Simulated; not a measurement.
Consider Se (space group P3_121, No. 152; a = 4.5066 Å, c = 4.9888 Å; made of chains).

Calculations: r2SCAN, PAW, 500 eV (no SOC), earlier PAW set.

One change was made to it, and the changed cell relaxed to a simple cubic structure (Pm-3m, one atom per cell). Results:

The band gap goes from 1.33 eV to zero; the density goes up by 13.88 g/cm³ to 18.36 g/cm³; the shortest interatomic distance grows by 0.230 Å (2.373 Å → 2.603 Å).

Problem. Which change produced these results?
A) Se → Br
B) Se → W
C) Se → Pt

Solution. C, Se → Pt. For comparison, the shortest interatomic distance in the other runs: Se → Br gives 3.078 Å; Se → W gives 2.745 Å.

Whether these cells are dynamically stable was not tested. As relaxed here, Br is a hypothetical phase, not in the database extracts checked. The final runs are not spin-polarised. All three swapped cells left the chain structure on relaxing: Pt and Br became simple cubic (Pm-3m), W body-centred cubic (Im-3m). Simple cubic is not the stable form of Pt, which is face-centred cubic and denser, so the density and distance given here are not those of ordinary platinum. No dispersion term is included, though the Se crystal is made of chains, so its spacings can come out too wide.
